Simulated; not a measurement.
An input for Ag-slab alone, frozen as in the stack:

Input:
```yaml
crystal:
  lattice:
    - [5.559639275, 0.0, 0.0]
    - [-2.779819637, 4.814788848, 0.0]
    - [0.0, 0.0, 35.706]
  atoms:
    - { symbol: Ag, position: [0.147706282, 0.333701093, 0.546131315] }
    - { symbol: Ag, position: [0.185994812, 0.852293718, 0.546131315] }
    - { symbol: Ag, position: [0.666666667, 0.333333333, 0.541503852] }
    - { symbol: Ag, position: [0.666298907, 0.814005188, 0.546131315] }
    - { symbol: Ag, position: [0.333333333, 0.666666667, 0.61409636] }
    - { symbol: Ag, position: [0.335017277, 0.169071429, 0.61335631] }
    - { symbol: Ag, position: [0.834054153, 0.664982723, 0.61335631] }
    - { symbol: Ag, position: [0.830928571, 0.165945847, 0.61335631] }
    - { symbol: Ag, position: [0.5, 0.5, 0.681474057] }
    - { symbol: Ag, position: [0.5, 0.0, 0.681474057] }
    - { symbol: Ag, position: [1.0, 0.5, 0.681474057] }
    - { symbol: Ag, position: [1.0, 0.0, 0.681091669] }
    - { symbol: Ag, position: [0.166666667, 0.333333333, 0.75009638] }
    - { symbol: Ag, position: [0.166666667, 0.833333333, 0.75009638] }
    - { symbol: Ag, position: [0.666666667, 0.333333333, 0.750301764] }
    - { symbol: Ag, position: [0.666666667, 0.833333333, 0.75009638] }
  symmetry: { detect: true }
basis:
  ecutwfc: 420
  ecutrho_ratio: 4
  xc_grid: 2
kpoints:
  mp_grid: { grid: [7, 7, 1] }
hamiltonian:
  xc: pbe
  dispersion: d3bj
  pseudopotentials: { kind: paw }
scf:
  n_extra_bands: 41
  occupations: { method: fermi_dirac, width: 0.05 }
output:
  forces: true
  eigenvalues: true
efield:
  axis: 3
  dipole_correction: true
```

These are PBE+D3(BJ) (plane waves to 420 eV, PAW) values and carry that method's errors. No spin–orbit coupling. Its k-point mesh 7×7×1, Fermi–Dirac width 0.05 eV. A dipole correction is on.

Problem. What does the end of the output print (band table and long remarks left out, numbers rounded to eight decimals)?

Solution. 
```
SCF converged after 8 iterations
Free energy (F): -121452.895363 eV
Harris-Foulkes:  -121452.895363 eV  (|F-HF|=1.58e-8)
Internal energy: -121452.832204 eV  (E = F + TS)
E sigma→0 (E₀):  -121452.863783 eV
Entropy (-TS):   -0.063159 eV (-3.947 meV/atom)
Fermi energy:    1.694254 eV
Dipole field:    D = -0.000133 V/Å  (p = -0.000703 e·Å, saw-weighted, corrected)
Work function:   Φ+ = 4.6165 eV   Φ− = 4.6118 eV
Levels:          The Fermi level and band energies are counted from a zero that moves with the ramp; work functions are not
--- Per-component energies (eV) ---
  E_band       = -8523.679023
  E_kinetic    = 8451.467522
  E_local      = -1033693.981895  (includes V_loc(G=0)·N_el)
  E_nonlocal   = 1278.665962
  E_hartree    = 512895.239974
  E_xc         = -2961.892755
  E_vxc        = -3763.635643  (∫ρ·V_xc dr)
  E_paw        = -62433.244064  (= ΣΔE_a)
  E_vpaw       = -6586.673705  (= ΣTr[D̂ρ^β])
  E_aug_tail   = 0.004936  (compensation charges beyond the density's cutoff)
  E_efield     = 0.000000  (sawtooth field / dipole correction)
  E_vefield    = 0.002322  (∫n·V_field dr)
  E_ewald      = 455018.495330
  E_disp       = -7.587215  (pairwise vdW)
  E_smearing   = -0.063159  (= −TS)
  E_closure    = 0.000000  (closes the sum)
  Σ components = -121452.895363   (vs F -121452.895363, Δ=0.00e0)
--- Forces (eV/Å), atoms counted from 1 ---
  atom   1  Ag     0.51622045    -0.00749611    -0.09602422
  atom   2  Ag    -0.26460205    -0.44331196    -0.09602422
  atom   3  Ag     0.00000000    0.00000000     0.14546155
  atom   4  Ag    -0.25161840     0.45080808    -0.09602422
  atom   5  Ag     0.00000000    0.00000000     0.05945705
  atom   6  Ag    -0.03877486    -0.00424104     0.05444589
  atom   7  Ag     0.01571458     0.03570053     0.05444589
  atom   8  Ag     0.02306028    -0.03145949     0.05444589
  atom   9  Ag     0.02779698    -0.00687527    -0.01369274
  atom  10  Ag    -0.00794433     0.02751052    -0.01369274
  atom  11  Ag    -0.01985265    -0.02063526    -0.01369274
  atom  12  Ag     0.00000000     0.00000000    -0.00066289
  atom  13  Ag    -0.00073974    -0.00848044    -0.00967917
  atom  14  Ag    -0.00697441     0.00488085    -0.00967917
  atom  15  Ag     0.00000000     0.00000000    -0.00946445
  atom  16  Ag     0.00771414     0.00359959    -0.00967917
  max |Σ_I F_I| component: 5.95e-5 eV/Å
```

Cost: very roughly 2.0 core-minutes.
